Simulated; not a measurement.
**Polytypes of BeS**

Each stacking of close-packed layers was relaxed in full (another structure type may lie lower); h and c name layers with hexagonal and cubic neighbours, and n counts the layers along c. The k-point meshes leave errors of the order of half a meV per atom in these differences.

The numbers are results of PBE (plane waves to 420 eV, PAW), not measurements. No spin–orbit coupling; PBE gaps are too small against experiment.

```csv
"polytype (h, c layers)",hexagonality (%),space group,a (Å),c/(n a),"E − E(3C), PBE (meV/atom)",PBE gap (eV),HSE06 gap (eV)
21R (hccccch),29,R3m,3.445,0.8186,+1.7,–,–
10H (hccchhhccc),40,P3m1,3.444,0.8194,+2.3,–,–
15R (hcchc),40,R3m,3.444,0.8194,+2.1,–,–
18R (hcchhh),67,R3m,3.442,(withheld),(withheld),–,–
```

**Question.** Complete the blanks.

**Answer.** 
- 18R (hcchhh), c/(n a): 0.8214
- 18R (hcchhh), E − E(3C), PBE (meV/atom): +4.0
